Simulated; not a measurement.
For YN (model structure, started from the GeS type, Fm-3m, No. 225, 8 atoms in the cell), PBEsol (PAW) gives:

| Quantity | Result |
|---|---|
| lattice constant a | 4.856 Å |
| bulk modulus | 171 GPa |
| band gap | 0.08 eV |

**Question.** What does r²SCAN (plane waves, PAW) give for the same quantities?

**Answer.** 
- lattice constant a: 4.896 Å (increases by 0.8 %)
- bulk modulus: 170 GPa (stays essentially unchanged)
- band gap: 0.58 eV (increases by 0.50 eV)

Changes are worked out from the printed values.

Unless a cell is named, each level is at its own relaxed cell (PBEsol 14.32, r²SCAN 14.67 Å³/atom).

Spin–orbit coupling is included only where a level's name says +SOC; with heavier elements it mostly lowers gaps and can invert bands. Density-functional gaps are differences of (generalised) Kohn–Sham levels.

Caveats: the bulk modulus is −V dP/dV from two relaxed cells at ±2 % in volume (PBEsol, r²SCAN). The program's density-functional and Hartree–Fock values are scalar-relativistic unless marked +SOC, with PAW data made under PBE.

A model structure was made by putting elements into a prototype or built by hand; here it ended with the formula and space group of a phase in our tables.

The program is a code for electronic structure.
